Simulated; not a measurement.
Terminations of the (110) surface of bcc Ta, measured from the surface 'clean 1x1'. Atoms come from or go to: Hf: hcp Hf, O: ½ O2(g), Os: hcp Os, Pb: fcc Pb, Rh: fcc Rh, Ru: hcp Ru, Si: silicon, Ta: bcc Ta, Ti: hcp Ti. ΔE is the energy of forming the row's surface from that one (negative: more stable at these reservoirs); the vacuum level's shift is aligned on the shared bottom. No zero-point or thermal terms. These are constructed structures in small cells; real faces may alloy, dewet or reconstruct in larger ones, and not all known structures of the face are among them. Slabs of about 11 Å with all that they carry, Fermi-Dirac smearing of 0.1 eV. Bottom of the slabs: a bare face, its two planes held. Relaxed from the named starts with such symmetry as they have, on meshes of like density; energies extrapolated to zero smearing; no spin-orbit coupling, no U. Spin-polarised runs, if any, are marked in brackets, and their order is one that fits the cell; the others ran without spin. A dash marks a value that is undefined for that row (no clear gap, or no work function of a gapped slab) or was not read reliably on its mesh.

Method: PBE (plane waves to 420 eV, PAW).

```csv
surface,atoms added per 1x1,ΔE per 1x1 (eV),shift of the vacuum level (eV),work function (eV)
"a cell of two sites (a+b, b-a) surface alloy, Ti on one Ta site of the top plane","-0.5 Ta, +0.5 Ti",-0.06,-0.27,4.46
a layer of Si in place of the second plane,"+1 Si, -1 Ta",___,0.22,4.95
"a cell of two sites (a+b, b-a) surface alloy, Pb on one Ta site of the top plane","+0.5 Pb, -0.5 Ta",___,-0.77,3.96
a pseudomorphic layer of Os in the host's stacking,+1 Os,0.13,-0.22,4.51
"a cell of two sites (a+b, b-a) layer of O, one a cell, on the site that continues the host's stacking",+0.5 O,-2.20,0.00,4.73
a layer of Rh in place of the third plane,"+1 Rh, -1 Ta",-0.71,0.09,4.83
one row in 4 of the top plane missing,-0.25 Ta,___,-0.60,4.13
a layer of Hf in place of the second plane,"+1 Hf, -1 Ta",0.41,0.09,4.82
a pseudomorphic layer of Ru in the host's stacking,+1 Ru,___,-0.42,4.31
```

Question: Fill in the missing entries.

Answer: 
- a layer of Si in place of the second plane, ΔE per 1x1 (eV): -0.42
- a cell of two sites (a+b, b-a) surface alloy, Pb on one Ta site of the top plane, ΔE per 1x1 (eV): -0.34
- one row in 4 of the top plane missing, ΔE per 1x1 (eV): 0.26
- a pseudomorphic layer of Ru in the host's stacking, ΔE per 1x1 (eV): -0.22
